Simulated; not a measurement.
Consider a (11-20) superlattice of 7 layers of InP and 7 of MgS (both in the wurtzite type), in-plane lattice that of MgS; the cell holds In14P14Mg14S14 (InP and MgS held in this type, which need not be the stable form). Offsets are the edge of MgS less that of InP.

Levels used, each named beside its values: PBE (plane waves to 420 eV, PAW); HSE06 (plane waves to 420 eV, PAW). Geometries and values that name no level are of the first. Scalar-relativistic, without spin–orbit coupling; PBE gaps are too small against experiment. Its k-point mesh 4×4×1, Fermi–Dirac width 0.01 eV. HSE06 ran on meshes of its own (3×3×5); its edges and gaps are taken over the mesh and over extra points off it, mostly where PBE has its edges.

Task: Predict its period, gap and band alignment.

Result: 
| Item | Value |
|---|---|
| period | 29.59 Å |
| in-plane lattice vector | 7.023 Å |
| strain of bulk InP held on this lattice, in plane and along the normal | -3.61 and -5.92 %, then +4.17 % |
| PBE gap of the superlattice over the mesh and listed points off it | 1.05 eV |
| valence offset, MgS less InP (PBE) | -1.92 eV |
| valence offset, MgS less InP (HSE06 edges on the PBE line-up) | -2.24 eV |
